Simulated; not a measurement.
## Phonons of CsSnBr3 in the cubic perovskite structure at temperature

Method: the stochastic self-consistent harmonic approximation in a 2×2×2 supercell, PBE density-functional theory (plane waves, PAW). The cell was generated from a structure type, relaxed within its symmetry, and need not be the phase found at ambient conditions. Spin-orbit coupling is not included. The cell is fixed at its relaxed static size. Melting and transitions to other phases are not modelled. Frequencies in cm⁻¹ at q = (0.00, 0.50, 0.50) (fractions of the primitive reciprocal vectors), each column in ascending order, rows equal in every column written once; i marks an imaginary mode. The auxiliary (Gaussian) frequencies are positive by construction; the free-energy Hessian decides stability.

```tsv
harmonic	Gaussian 300 K	Hessian 300 K	Gaussian 600 K	Hessian 600 K
25i	16	7i	23	7
23i	31	22	35	25
15	33	27	35	29
16	33	27	36	29
16	41	38	42	39
33	45	38	49	41
33	45	39	49	41
34	45	39	50	42
42	67	58	70	63
59	67	62	81	68
112	113	104	114	103
119	120	111	122	110
145	146	135	147	133
```

The pressure at 300 K in this cell is 0.48 ± 0.01 GPa and the pressure at 600 K in this cell is 0.83 ± 0.01 GPa. The pressure near 300 K by path-integral sampling of the fitted surface is 0.51 GPa. The pressure near 600 K by path-integral sampling of the fitted surface comes out as 0.91 GPa and the static pressure comes out as 0.00 GPa. The largest statistical error of the Hessian column at 300 K is 1.9 cm⁻¹. The largest statistical error of the Hessian column at 600 K comes out as 5.9 cm⁻¹.

Over all wave vectors of the supercell the softest harmonic mode is 35i cm⁻¹ at q = (0.00, 0.00, 0.00); the softest of the Hessian is 7i cm⁻¹ at q = (0.00, 0.50, 0.50) at 300 K (error 2; the run's verdict: unstable), 7 cm⁻¹ at q = (0.00, 0.50, 0.50) at 600 K (error 6; the run's verdict: undecided).

The program is a code for electronic structure.
